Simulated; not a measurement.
Starting structure for F on the 1x1 (100) surface of rock-salt HfC (cut with top plane C + Hf), one in a 1x1 cell, started at the site 'bridge C-Hf (span 2.3 Å)'.

```yaml
crystal:
  lattice:
    - [3.28895, 0.00000, 0.00000]
    - [0.00000, 3.28895, 0.00000]
    - [0.00000, 0.00000, 26.00000]
  atoms:
    - { symbol: C, position: [0.00000, 0.00000, 0.36554] }
    - { symbol: Hf, position: [0.50000, 0.50000, 0.36923] }
    - { symbol: C, position: [0.50000, 0.50000, 0.45506] }
    - { symbol: Hf, position: [0.00000, 0.00000, 0.45608] }
    - { symbol: C, position: [0.00000, 0.00000, 0.54494] }
    - { symbol: Hf, position: [0.50000, 0.50000, 0.54392] }
    - { symbol: C, position: [0.50000, 0.50000, 0.63446] }
    - { symbol: Hf, position: [0.00000, 0.00000, 0.63077] }
    - { symbol: F, position: [0.25000, 0.25000, 0.71061] }
```

Calculation: PBE (plane waves to 420 eV, PAW).

Slab: 9 atoms, 7.0 Å thick at the start under the adsorbate (thin: gaps and levels are the slab's own); k 8x8x1, smearing 0.1 eV, dipole-corrected; 4 atoms held, the rest relaxed; symmetry of the start imposed; no spin, no spin-orbit, no U, no dispersion correction. Held atoms (counted from 1): 1, 2, 3, 4.

### Question
Which atoms move most when this structure relaxes, how far, and what energy is gained?

### Answer
the energy falls by 1.48 eV. At the end it is bonded to Hf. In PBE it is, or lies within 0.03 eV of, the lowest of the starts that converged. Moves over a fifth of the largest (Å, atoms counted from 1):

| atom | Δx | Δy | Δz |
|---|---|---|---|
| F9 | -0.81 | -0.81 | 0.16 |
| Hf8 | 0.01 | 0.01 | 0.35 |

Path of the relaxation:

```
step  E − E_final (eV)  largest force component (eV/Å)
----  ----------------  ------------------------------
1                1.479                           3.998
2                0.609                           1.180
3                0.414                           2.184
4                0.216                           0.314
6                0.065                           0.179
7                0.024                           0.101
8                0.004                           0.044
9                0.000                           0.007
```
